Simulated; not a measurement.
Structure of liquid or glassy (it is in mid-quench) C120 (periodic cell): The frame is taken from the quench, at a set temperature of 3262 K (mean kinetic temperature of the ramp that ends there 3602 K), run with the CHGNet potential and a short-range wall. The volume is set by the preparation, not predicted. It is a model cell: composition and starting density were chosen by hand, and all elements were melted together. Levels lie close to the Fermi energy in this frame, and no moments were tried. The stretch lasted under a few ps.

```
C
1.0
   10.72145     0.00000     0.00000
    0.00000    10.72145     0.00000
    0.00000     0.00000    10.72145
C
120
Direct
  0.52058   0.16440   0.74955
  0.94952   0.15113   0.07978
  0.24830   0.03224   0.86554
  0.16556   0.28406   0.09472
  0.86702   0.55957   0.32286
  0.26973   0.61523   0.40124
  0.78737   0.48708   0.82229
  0.64003   0.42659   0.41582
  0.99556   0.15063   0.62106
  0.33378   0.02141   0.45625
  0.94065   0.64510   0.04159
  0.06840   0.09098   0.70678
  0.98169   0.34844   0.46477
  0.04229   0.36183   0.84355
  0.05786   0.61831   0.44106
  0.11300   0.95026   0.71294
  0.47471   0.11210   0.04687
  0.13366   0.81886   0.28621
  0.23197   0.10130   0.38840
  0.22790   0.40222   0.07841
  0.22940   0.35488   0.74453
  0.90784   0.08042   0.54257
  0.57828   0.25049   0.82025
  0.69792   0.19710   0.44269
  0.34887   0.44596   0.08531
  0.20972   0.56612   0.93617
  0.05073   0.19821   0.28118
  0.07268   0.27777   0.39937
  0.62459   0.52056   0.02941
  0.21440   0.80415   0.82852
  0.57325   0.38637   0.99735
  0.70210   0.15443   0.22056
  0.78692   0.75224   0.15486
  0.36574   0.14216   0.54488
  0.00030   0.02733   0.05802
  0.70018   0.01860   0.56997
  0.98768   0.61684   0.30728
  0.79546   0.64817   0.97668
  0.55573   0.21963   0.50668
  0.61501   0.98387   0.91931
  0.26142   0.74778   0.33819
  0.17207   0.53281   0.45833
  0.38224   0.28377   0.91707
  0.43685   0.37807   0.00349
  0.82674   0.20808   0.01536
  0.49198   0.03498   0.88605
  0.74868   0.34303   0.86745
  0.26954   0.42570   0.62717
  0.53909   0.84956   0.97197
  0.92758   0.50588   0.62485
  0.77291   0.82603   0.72412
  0.53251   0.60881   0.05274
  0.01253   0.53710   0.01678
  0.19050   0.03022   0.00797
  0.29556   0.25095   0.50524
  0.76918   0.35702   0.39052
  0.63711   0.81834   0.30438
  0.74595   0.21579   0.32406
  0.12797   0.06652   0.30067
  0.58038   0.73796   0.04579
  0.54162   0.34639   0.46080
  0.75288   0.89919   0.83445
  0.77433   0.11096   0.51995
  0.26878   0.27095   0.84644
  0.72969   0.74468   0.04708
  0.05403   0.22255   0.15946
  0.91625   0.96388   0.61103
  0.52113   0.14475   0.62578
  0.88630   0.53365   0.75619
  0.12461   0.59559   0.84129
  0.85151   0.29161   0.91053
  0.93262   0.71606   0.13565
  0.40245   0.56518   0.03827
  0.13608   0.49180   0.03361
  0.11895   0.71747   0.78143
  0.50605   0.76121   0.33635
  0.51407   0.61508   0.33014
  0.40662   0.84473   0.93709
  0.95315   0.94757   0.98462
  0.33593   0.60580   0.93562
  0.59963   0.83693   0.62896
  0.84760   0.91049   0.93342
  0.67745   0.74840   0.66531
  0.95436   0.26730   0.83375
  0.71854   0.14910   0.08937
  0.37224   0.17928   0.02804
  0.38299   0.55703   0.37431
  0.42351   0.45358   0.47772
  0.01176   0.72696   0.24329
  0.17469   0.14902   0.85255
  0.57409   0.94137   0.56064
  0.14828   0.95397   0.22505
  0.63705   0.54508   0.35568
  0.42180   0.94069   0.41038
  0.75065   0.72593   0.28467
  0.62868   0.32242   0.89771
  0.19146   0.92596   0.81017
  0.22273   0.16463   0.05271
  0.40568   0.83059   0.30869
  0.87182   0.43561   0.40169
  0.38141   0.96868   0.87797
  0.02717   0.49522   0.85909
  0.62337   0.10038   0.02069
  0.08483   0.36214   0.71405
  0.17099   0.21182   0.45206
  0.17067   0.44877   0.54759
  0.01099   0.62710   0.56992
  0.73911   0.60162   0.29753
  0.53986   0.94955   0.43896
  0.31871   0.73908   0.90207
  0.02505   0.86535   0.61960
  0.05579   0.73956   0.64563
  0.63813   0.05692   0.23742
  0.02899   0.41422   0.57710
  0.62568   0.95084   0.32322
  0.16032   0.94659   0.10703
  0.32484   0.36791   0.52383
  0.80526   0.90596   0.62823
  0.71524   0.56063   0.93279
  0.03667   0.14188   0.82371
```

Method: PBE-D3(BJ), scalar-relativistic without spin-orbit coupling (plane waves to 420 eV, PAW). Sampling: one k-point at (1/4, 1/4, 1/4); Fermi-Dirac width 0.1 eV; no spin polarisation. One k-point is coarse where levels lie close to the Fermi energy, as here: forces can move by some tenths of an eV/Å on a denser mesh.

What static pressure (without the ions' kinetic part) does the frame have on this sampling and cutoff?

-6.87 GPa

List the forces that the calculation returns.


| atom | Fx | Fy | Fz |
|---|---|---|---|
| C1 | 1.75 | 0.30 | 3.48 |
| C2 | 2.82 | -0.13 | 0.34 |
| C3 | 0.18 | -3.53 | 3.95 |
| C4 | 0.20 | -4.32 | 0.17 |
| C5 | 0.75 | -5.03 | 1.93 |
| C6 | 0.24 | 0.82 | -2.68 |
| C7 | -3.92 | -1.28 | 3.18 |
| C8 | 1.76 | -2.69 | -2.45 |
| C9 | -1.59 | 0.15 | -3.91 |
| C10 | -1.98 | 6.46 | 0.20 |
| C11 | -1.16 | -5.71 | -6.32 |
| C12 | -0.46 | -3.16 | 0.59 |
| C13 | 1.02 | 2.80 | -1.94 |
| C14 | -1.44 | 2.35 | -4.31 |
| C15 | -0.45 | -2.86 | 0.44 |
| C16 | -2.97 | 1.77 | -2.95 |
| C17 | 4.76 | -0.69 | -1.59 |
| C18 | 2.04 | -2.66 | -0.30 |
| C19 | -5.68 | -3.40 | -0.66 |
| C20 | -4.39 | 0.85 | 1.53 |
| C21 | -2.31 | 0.64 | -3.65 |
| C22 | 1.49 | 1.66 | 2.84 |
| C23 | -4.08 | -4.31 | -4.26 |
| C24 | 0.33 | -0.80 | 3.77 |
| C25 | 3.88 | -0.81 | -1.69 |
| C26 | -1.62 | -1.26 | 0.42 |
| C27 | 1.18 | -1.91 | 4.24 |
| C28 | -1.95 | -1.96 | -2.50 |
| C29 | -0.97 | -4.22 | -3.85 |
| C30 | 0.59 | -7.03 | 1.96 |
| C31 | -2.32 | 4.32 | 1.52 |
| C32 | 2.86 | 4.84 | -1.32 |
| C33 | 6.76 | 0.27 | 3.45 |
| C34 | 2.40 | -2.29 | -1.38 |
| C35 | 1.16 | 4.70 | 1.04 |
| C36 | 2.22 | -4.79 | 1.92 |
| C37 | 0.59 | 2.54 | 4.62 |
| C38 | 1.49 | 3.90 | 1.89 |
| C39 | 3.13 | 1.00 | -0.27 |
| C40 | -2.25 | -1.93 | 1.97 |
| C41 | -1.76 | 1.29 | -1.13 |
| C42 | -0.59 | 8.70 | -5.19 |
| C43 | -2.40 | -1.95 | 1.89 |
| C44 | 1.64 | -1.33 | 0.34 |
| C45 | 2.47 | -2.86 | 3.59 |
| C46 | -0.25 | 1.39 | -4.15 |
| C47 | 2.87 | 6.09 | -3.79 |
| C48 | -0.83 | -2.27 | 4.96 |
| C49 | -0.42 | -3.07 | 2.31 |
| C50 | 3.00 | 4.32 | 0.47 |
| C51 | -2.04 | -0.14 | 1.74 |
| C52 | -0.23 | 2.18 | 0.83 |
| C53 | -0.92 | -0.27 | -2.23 |
| C54 | 0.31 | 2.70 | 2.81 |
| C55 | -1.31 | -7.11 | 0.78 |
| C56 | -4.42 | -1.36 | -0.64 |
| C57 | -0.15 | -2.77 | 1.44 |
| C58 | 0.67 | 4.26 | 1.35 |
| C59 | 2.01 | 0.78 | 1.18 |
| C60 | 2.27 | 2.35 | -3.37 |
| C61 | -1.87 | 4.67 | 0.81 |
| C62 | 2.90 | 0.90 | 4.95 |
| C63 | -1.61 | -0.64 | -0.24 |
| C64 | -0.75 | 1.42 | -2.39 |
| C65 | -3.78 | -2.28 | -1.17 |
| C66 | -1.56 | 2.37 | -4.78 |
| C67 | 0.94 | -4.69 | -3.65 |
| C68 | -3.92 | 1.65 | -4.89 |
| C69 | 1.70 | -1.87 | -0.87 |
| C70 | -1.11 | 1.00 | -1.10 |
| C71 | -1.92 | -6.06 | 2.35 |
| C72 | -2.75 | 5.97 | 4.23 |
| C73 | 0.56 | -0.19 | 0.59 |
| C74 | 3.68 | 2.14 | -0.62 |
| C75 | 0.86 | -2.28 | -2.83 |
| C76 | 5.48 | -6.09 | -3.34 |
| C77 | -2.11 | 1.27 | 2.70 |
| C78 | -0.41 | 0.58 | -2.91 |
| C79 | -5.63 | -4.54 | -3.63 |
| C80 | -3.48 | 4.15 | 0.69 |
| C81 | -0.32 | -3.96 | 1.33 |
| C82 | 0.07 | 0.86 | -3.02 |
| C83 | -3.58 | 1.79 | -0.82 |
| C84 | 3.47 | -1.78 | 2.31 |
| C85 | 3.58 | 3.97 | -2.97 |
| C86 | -2.16 | 1.98 | -1.14 |
| C87 | 6.70 | -1.50 | 3.87 |
| C88 | -0.39 | -4.07 | -3.99 |
| C89 | 3.14 | -0.16 | 0.88 |
| C90 | 1.92 | 3.34 | -0.61 |
| C91 | 4.21 | 3.55 | 0.45 |
| C92 | -1.87 | -1.48 | 5.99 |
| C93 | -4.68 | 0.43 | -0.24 |
| C94 | -6.20 | -1.68 | -4.15 |
| C95 | -5.71 | 7.64 | -2.93 |
| C96 | -0.38 | 2.74 | 4.05 |
| C97 | -1.54 | 0.72 | -3.40 |
| C98 | 3.26 | 1.04 | -0.01 |
| C99 | -6.19 | 0.25 | 3.95 |
| C100 | 2.26 | -0.92 | -1.17 |
| C101 | 0.65 | 0.70 | 1.23 |
| C102 | -2.61 | 2.21 | 1.64 |
| C103 | -5.75 | -3.06 | -0.80 |
| C104 | 3.89 | -1.46 | 0.45 |
| C105 | 6.50 | -1.01 | 1.51 |
| C106 | -1.16 | 1.38 | 1.64 |
| C107 | -2.24 | 0.53 | 0.55 |
| C108 | 3.10 | -2.38 | 2.98 |
| C109 | 2.85 | 1.16 | -0.61 |
| C110 | 1.46 | 4.36 | -0.28 |
| C111 | 3.09 | 4.19 | 4.46 |
| C112 | -1.69 | -1.18 | 1.72 |
| C113 | -3.53 | -9.99 | 5.45 |
| C114 | 0.82 | -2.12 | 4.19 |
| C115 | 0.46 | 2.39 | -1.92 |
| C116 | 0.11 | 0.00 | -5.78 |
| C117 | 3.45 | 6.55 | 0.48 |
| C118 | 0.53 | 4.90 | -1.38 |
| C119 | 3.45 | -3.30 | -2.00 |
| C120 | 1.86 | 2.36 | 1.57 |
(forces in eV/Å)
